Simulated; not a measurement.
Data:

```yaml
crystal:
  lattice:
    - [0.00000, 3.04550, 2.15111]
    - [1.24582, 0.00000, 2.15111]
    - [1.24582, 3.04550, 0.00000]
  atoms:
    - { symbol: B, position: [0.00021, 0.00021, 0.99979] }
    - { symbol: N, position: [0.66649, 0.66649, 0.33351] }
```

Level of theory: r2SCAN+D4, rigid bands (plane waves, PAW, scalar-relativistic). Condition of this run: hydrostatic pressure 5 GPa (the target of the relaxation). Geometry: cell and atoms relaxed with r2SCAN+d4, then loaded as said. The cell is layered BN (layers normal to y) in a hypothetical stacking, each layer shifted by half an in-plane lattice vector against the next; ordinary hexagonal BN stacks otherwise.

### Question
Predict the hole conductivity mass (n e² τ/σ) at 300 K, by direction if it differs.

### Answer
1.00 (x), 1.23 (y), 0.67 (z) mₑ.

### Question
What conductivity effective mass do dilute electrons have at 300 K?

### Answer
2.0 (x), 0.65 (y), 0.21 (z) mₑ.

### Question
And the band gap?

### Answer
3.44 eV at this level; semilocal functionals usually give too small a gap, and this stacking's gap isn't that of ordinary hexagonal BN.

Rigid bands, one relaxation time for all states, no polarons. Spin-orbit coupling is left out. Geometry: cell and atoms relaxed with r2SCAN+D4.
